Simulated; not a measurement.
Consider the following.

```xyz
4
Lattice="4.1962 0.0000 0.0739 -2.0981 3.6340 -0.0369 0.1202 0.0000 6.8295" Properties=species:S:1:pos:R:3 pbc="T T T"
Cd     0.1075     2.4219     6.8236
Cd     2.1454     1.2121     3.4458
S      0.0578     2.4239     2.5656
S      2.2160     1.2101     6.0173
```

No spin polarisation.

All numbers come from DFT with PBE, PAW potentials and a 420 eV plane-wave cutoff, without spin-orbit coupling. Settings: 9×9×5 k-points, 0.05 eV Fermi–Dirac smearing.

**Question.** Predict the valence-band top at Γ and electron mass.

**Answer.** The valence-band top at Γ (three highest levels, from the VBM) is 0.00, -0.04, -0.12 eV. The electron mass comes out as 0.12 mₑ along z, 0.13 mₑ across (at Γ).

The levels and masses belong to the bands next to the band gap. The cells carry an imposed strain or load. Masses are band curvatures over ±0.01 Å⁻¹ around the edge. Stability against distortions was not tested. The cell was made from CdS in the wurtzite structure (space group P6_3mc, No. 186) by this change: tensor shear ε_xz = +1.76 %.
